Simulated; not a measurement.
Related cells compared by their work function (top / bottom face where they differ).

Cell A: a slab of Ti2AlC (P6₃/mmc) cut along (0001), 9 atoms, hexagonal cell of 3.07 Å (8.1 Å²), symmetry P-6m2 within 0.02 Å, 13.7 Å thick under 16 Å of vacuum, in-plane vectors held at the crystal's; planes from bottom to top: Al | Ti | C | Ti | Al | Ti | C | Ti | Al; all atoms within 0.5 Å of the crystal's sites, in a cell too small to show a reconstruction; the host is a cell whose start was taken from, or built on, an entry of a structure database, and that this text hasn't matched to a measured one; spin state with PBE: run without spin, k-point mesh 17×17×1.
```xyz
9
Lattice="3.0657 0.0000 0.0000 -1.5329 2.6550 0.0000 0.0000 0.0000 29.7482" Properties=species:S:1:pos:R:3 pbc="T T T"
Ti     1.5329     0.8850    17.1626
Ti     1.5329     0.8850    12.5856
Ti     0.0000     1.7700    10.2832
Al     0.0000     1.7700    14.8741
Al     1.5329     0.8850     8.0488
C      0.0000     0.0000    11.4463
Ti     0.0000     1.7700    19.4650
Al     1.5329     0.8850    21.6994
C      0.0000     0.0000    18.3019
```

Cell B: a slab of Ti2AlC (P6₃/mmc) cut along (0001), 11 atoms, hexagonal cell of 3.07 Å (8.1 Å²), symmetry P-3m1 within 0.02 Å, 16.0 Å thick under 16 Å of vacuum, in-plane vectors held at the crystal's; planes from bottom to top: Ti | C | Ti | Al | Ti | C | Ti | Al | Ti | C | Ti; all atoms within 0.5 Å of the crystal's sites, in a cell too small to show a reconstruction; the host is a cell whose start was taken from, or built on, an entry of a structure database, and that this text hasn't matched to a measured one; spin state with PBE: run without spin, k-point mesh 17×17×1.
```
CELL_PARAMETERS angstrom
      3.06572     0.00000     0.00000
     -1.53286     2.65499     0.00000
      0.00000     0.00000    32.05816
ATOMIC_POSITIONS crystal
  Ti 0.66667 0.33333 0.46426
  Ti 0.66667 0.33333 0.32159
  Ti 0.33333 0.66667 0.25035
  Al 0.33333 0.66667 0.39278
  C  0.00000 0.00000 0.28502
  Ti 0.33333 0.66667 0.53574
  Ti 0.66667 0.33333 0.74965
  Ti 0.33333 0.66667 0.67841
  Al 0.66667 0.33333 0.60722
  C  0.00000 0.00000 0.50000
  C  0.00000 0.00000 0.71498
```

Cell C: a slab of Ti2AlC (P6₃/mmc) cut along (0001), 9 atoms, hexagonal cell of 3.07 Å (8.1 Å²), symmetry P-3m1 within 0.02 Å, 13.1 Å thick under 17 Å of vacuum, in-plane vectors held at the crystal's; planes from bottom to top: C | Ti | Al | Ti | C | Ti | Al | Ti | C; all atoms within 0.5 Å of the crystal's sites, in a cell too small to show a reconstruction; the host is a cell whose start was taken from, or built on, an entry of a structure database, and that this text hasn't matched to a measured one; spin state with PBE: run without spin, k-point mesh 17×17×1.
```yaml
crystal:
  lattice:
    - [3.06572, 0.00000, 0.00000]
    - [-1.53286, 2.65499, 0.00000]
    - [0.00000, 0.00000, 29.74819]
  atoms:
    - { symbol: Ti, position: [0.66667, 0.33333, 0.46132] }
    - { symbol: Ti, position: [0.66667, 0.33333, 0.30378] }
    - { symbol: Al, position: [0.33333, 0.66667, 0.38507] }
    - { symbol: C, position: [0.00000, 0.00000, 0.28049] }
    - { symbol: Ti, position: [0.33333, 0.66667, 0.53868] }
    - { symbol: Ti, position: [0.33333, 0.66667, 0.69622] }
    - { symbol: Al, position: [0.66667, 0.33333, 0.61493] }
    - { symbol: C, position: [0.00000, 0.00000, 0.50000] }
    - { symbol: C, position: [0.00000, 0.00000, 0.71951] }
```

Computed with an electronic-structure code (plane waves, PAW), the program's default PAW set, cutoff 500 eV. The structures are at rest with PBE, within the held lattices; other levels are single points on them. Neutral cells; Fermi-Dirac smearing of at most 0.10 eV in the solids, energies taken to zero width. The lattices are those relaxed with PBE, so at other levels the solids can be strained. The structures are the rest points that the relaxations reached, not proven lowest. No correction for cell size. A dispersion term ran beside these levels; it doesn't touch the electrons. Vacuum level less Fermi level; the slabs are metallic.

Question: What does r2SCAN give for the work function (top / bottom face where they differ) of each cell (eV)?

Answer: 
```
system  r2SCAN
------  ------
A         4.24
B         4.70
C         6.20
```

With r2SCAN the top face's value is lowest for A and highest for C.

The program is an electronic-structure code.
